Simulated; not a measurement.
Si (diamond structure, its symmetry lowered to Imma by the stress), the program with PBEsol with spin-orbit coupling, rigid bands: Condition of this run: uniaxial stress along [110] of 2 GPa (compression positive) (the target of the relaxation). band gap 0.33 eV, N_c = 2.10e19 cm⁻³ and N_v = 7.57e18 cm⁻³ at 300 K, conductivity masses along x (a = (-0.02, 2.70, 2.73) Å; b = (2.70, -0.02, 2.73) Å; c = (2.68, 2.68, 0.00) Å) of 0.334 mₑ (electrons) and 0.262 mₑ (holes). Take k_BT = 0.02585 eV.

**Question.** A film of it is 5 nm thick, with its normal along the direction named. Estimate the confinement energies in an infinite well.

**Answer.** ħ²π²/(2m t²) = 0.376 eV·nm²/(m/mₑ × t²) gives 45.0 meV for electrons and 57.4 meV for holes, so the gap would widen to about 0.43 eV. Finite barriers and nonparabolic bands lower this, and with several valleys or bands the heaviest mass along the normal sets the lowest level, not this average.

**Question.** Find the intrinsic carrier density and the intrinsic Fermi level.

**Answer.** n_i = √(N_c N_v) exp(−E_g/2k_BT) = 1.26e19 × exp(−6.38) = 2.1e16 cm⁻³. The level lies (k_BT/2) ln(N_v/N_c) = -13 meV from mid-gap (positive towards the conduction band). Each 0.1 eV added to the gap lowers n_i by a factor of 6.9.

**Question.** What thermal injection velocity √(2k_BT/πm) limits a ballistic channel along the direction named?

**Answer.** 9.31e6 cm/s for electrons and 1.05e7 cm/s for holes, a ratio of √(m_h/m_e) = 0.886, for dilute carriers.

Rigid, parabolic bands with the computed gap, which PBEsol puts far below silicon's real one, so the real n_i is orders of magnitude lower; masses take one relaxation time for all states.
